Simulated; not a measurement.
Base system: PbTiO3 (space group P4mm, No. 99; a = 3.8604 Å, c = 4.2601 Å).

Perturbation: a hydrostatic pressure of 30 GPa.

Levels (PAW): PBEsol (420 eV, no spin-orbit coupling); r2SCAN (500 eV, no SOC).

The geometry is relaxed with PBEsol.

| Quantity | Result |
|---|---|
| PBEsol width of the top valence band | 1.72 eV |
| PBEsol band gap | 1.32 eV |
| PBEsol smallest direct gap | 1.33 eV |
| PBEsol pressure | 30.00 GPa |

Task: What does r2SCAN give at this geometry for the width of the top valence band, band gap, smallest direct gap and pressure?

Result: The width of the top valence band rises by 0.07 eV (1.72 eV → 1.79 eV); the band gap rises by 0.35 eV (1.32 eV → 1.67 eV); the smallest direct gap grows by 0.347 eV to 1.67 eV; the pressure goes up by 4.21 GPa to 34.21 GPa.

Single points use the geometry relaxed with PBEsol. Their cutoffs differ, which shifts pressures a little. Spin-orbit coupling, missing from the scalar runs, can matter with Pb. Load acts through the strain it causes; cell and atoms are relaxed under it. Stability against distortions was not tested. Competing high-pressure phases were not computed. All final runs are without spin polarisation.
